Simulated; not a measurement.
**Formation energies nitrides: HSE06 from PBE**

Each is the energy of the compound less that of its elements in their usual solids (graphite, black P, α-B, solid Br, I and Hg) or diatomic gases, per atom. Values in eV/atom. Rows that turn metallic or change their spin order or moment between the two levels are left out.

Plane-wave PAW calculations with the program, its PAW set soft_1, cutoff 420 eV. The structures are at rest with PBE; other levels are single points on them. HSE06 runs on coarser k-point meshes, mended by the PBE difference between the two meshes. Neutral cells; Fermi-Dirac smearing of at most 0.10 eV in the solids, energies taken to zero width. The lattices are those relaxed with PBE, so at other levels the solids can be strained, which adds to the spread. A dispersion term (D3(BJ), or D4 for r2SCAN) was computed beside these levels and is taken off wherever the name lacks it. Space groups of crystals are read within 0.01 Å. No zero-point or thermal terms. The d electrons get no Hubbard U. † marks rows with a model cell or a structure that isn't matched here to a measured phase.
- The elemental metals used as references (Al for row 1, Cu for row 5) have partly filled levels, where a hybrid on a coarse mesh is less sure. AlN itself is an insulator.

| system | spin state with PBE | PBE | HSE06 |
|---|---|---|---|
| 1. AlN (wurtzite) | solids without spin | -1.37 | -1.51 |
| 2. SiN2 (Pa-3) † | solids without spin | -0.46 | -0.56 |
| 3. Si3N4 (P6₃/m) | solids without spin | -1.06 | … |
| 4. Si(GeN2)2 (spinel) † | solids without spin | -0.15 | -0.24 |
| 5. Cu3N (Pm-3m) | solids without spin | 0.30 | 0.20 |
| 6. Si3N4 (Fd-3m) † | solids without spin | -0.91 | -1.04 |

Q: Fit a straight line of the HSE06 value against the PBE value to the complete rows and predict the withheld entry.

A: With x = the PBE value and y = the HSE06 value, the five complete rows give Σx = -2.59, Σy = -3.15, Σx² = 3.0291, Σxy = 3.3687. The slope is b = (nΣxy − ΣxΣy)/(nΣx² − (Σx)²) = 1.029 and the intercept a = (Σy − bΣx)/n = -0.097 eV/atom. The fitted rows themselves scatter about the line by 0.01 eV/atom (root mean square; median size 0.01), most for row 5 (-0.01). For row 3, x = -1.06 gives y = -0.097 + (1.029) × (-1.06) = -1.19 eV/atom. The run itself gives -1.18 eV/atom, so the line misses by 0.01 eV/atom.
